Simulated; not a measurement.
Start from TiS$_{2}$ in the CdI2 type structure (space group P-3m1, No. 164; a = 3.3606 Å, c = 5.5224 Å; layered, stacked along the Cartesian z axis).

Perturbation: a free-standing slab of 1 layer (3 atoms, 3 a layer) is cut normal to the stacking axis, with 15 Å of vacuum and the in-plane cell relaxed.

Levels (PAW): PBE-D3(BJ) (420 eV, spin-orbit coupling left out); r2SCAN (500 eV, spin-orbit coupling left out).

The geometry is relaxed with PBE-D3(BJ).

PBE-D3(BJ) gap character: absent
PBE-D3(BJ) band gap: zero

Problem. What does r2SCAN give at this geometry for the gap character and band gap?

Solution. The gap character becomes indirect, Γ → M (PBE-D3(BJ): absent); the band gap goes from zero to 0.14 eV.

Single points use the geometry relaxed with PBE-D3(BJ). Stability against distortions was not tested. The final runs are not spin-polarised. A zero or small gap of TiS2 can be the functional's error rather than a property of the material.
